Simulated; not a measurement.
Results of r²SCAN+rVV10 (PAW) for BaAl4 (I4/mmm, No. 139).

The run printed, among other lines:

```
Relaxation: its limit of steps is 80 (relax.max_steps)
Crystal: 5 atoms, lattice volume = 112.434 Å³
Basis set: ecut = 560 eV, 3429 PW (Γ), FFT grids on a1+a3, a2+a3, a3, exchange–correlation on 108×108×150 points (27 copies of the dense FFT grid, shifted against one another)
Bands: 16, of which v1, the nominal top of the filled ones, is band 11 counted from 1 (10 counted from 0)
Symmetry: 16 space group operations
Space group: I4/mmm (ITA 139), of the structure as read, at distance tolerance 4.8e-5 Å
k-points: 480 of 5832
Functional: x = r2scan, c = r2scan + rvv10(b = 11.95, C = 0.0093); τ floored in thin density (d = 2e-4 eV/Å³)
SCF iter   1: F=—  HF=-8123.490637 eV  |F-HF|=—  |Δ(HF+E_count)|=         —  Δρ=3.43e-3  dr2=1.81e-2  dr2_τ=1.92e-2
SCF iter   2: F=—  HF=-8123.609487 eV  |F-HF|=—  |Δ(HF+E_count)|=   1.19e-1  Δρ=2.54e-3  dr2=1.15e-2  dr2_τ=1.66e-4
  ...
SCF 1 converged in 7 iterations: F = -8123.609421 eV  dr2 = 1.06e-8
Crystal: 5 atoms, lattice volume = 112.434 Å³
Initial density: handed on by an earlier stage of this run
SCF 2 converged in 5 iterations: F = -8123.610013 eV  dr2 = 3.03e-8
Crystal: 5 atoms, lattice volume = 112.434 Å³
SCF 3 converged in 4 iterations: F = -8123.610191 eV  dr2 = 3.08e-8
Crystal: 5 atoms, lattice volume = 112.434 Å³
SCF iter   4: F=—  HF=-8123.610191 eV  |F-HF|=—  |Δ(HF+E_count)|=  2.06e-10  Δρ=1.34e-7  dr2=4.17e-11  dr2_τ=9.72e-13
SCF iter   5: F=-8123.610191 eV  HF=-8123.610191 eV  |F-HF|=2.73e-12  |Δ(HF+E_count)|=  4.55e-12  Δρ=4.43e-8  dr2=3.65e-12  dr2_τ=1.32e-13
SCF 4 converged in 5 iterations: F = -8123.610191 eV  dr2 = 3.65e-12
SCF converged after 5 iterations
Free energy (F): -8123.610191 eV
Internal energy: -8123.600547 eV  (E = F + TS)
E sigma→0 (E₀):  -8123.605369 eV
Fermi energy:    7.838630 eV
--- Forces (eV/Å), atoms counted from 1 ---
  atom   1  Ba    -0.00000000     0.00000000     0.00000000
  atom   2  Al     0.00000000     0.00000000     0.00000000
  atom   3  Al    -0.00000000     0.00000000     0.00000000
  atom   4  Al     0.00000000     0.00000000    -0.00053727
  atom   5  Al     0.00000000     0.00000000     0.00053727
--- Stress (GPa, compression-positive) ---
        2.471422       0.000000       0.000000
        0.000000       2.471422       0.000000
       -0.000000       0.000000       2.478076
  P = ⅓ Tr σ = 2.4736 GPa (24.736 kbar)
```

### Question
Write an input file that produces this run.

### Answer
One answer among several that fit: 
Input:
```yaml
crystal:
  lattice:
    - [-2.2455409225, 2.2455409225, 5.5743591279]
    - [2.2455409225, -2.2455409225, 5.5743591279]
    - [2.2455409225, 2.2455409225, -5.5743591279]
  atoms:
    - { symbol: Ba, position: [0.0, 0.0, 0.0] }
    - { symbol: Al, position: [0.75, 0.25, 0.5] }
    - { symbol: Al, position: [0.25, 0.75, 0.5] }
    - { symbol: Al, position: [0.3808300171, 0.3808300171, 0.0] }
    - { symbol: Al, position: [0.6191699829, 0.6191699829, 0.0] }
basis:
  ecutwfc: 560
  ecutrho_ratio: 4
  xc_grid: 3
kpoints:
  mp_grid: { grid: [18, 18, 18] }
hamiltonian:
  xc: r2scan
  dispersion: rvv10
  pseudopotentials: { kind: paw }
scf:
  occupations: { method: fermi_dirac, width: 0.05 }
output:
  forces: true
  stress: true
  eigenvalues: true
relax:
  f_tol: 0.004
  escape_saddle: false
  max_steps: 80
  cell: { stress_tol: 0.02, fix: [volume] }
```

The cell is one volume of an energy–volume scan, off the minimum.

The PAW data were made under PBE.

Computing time: roughly 5 core-minutes.
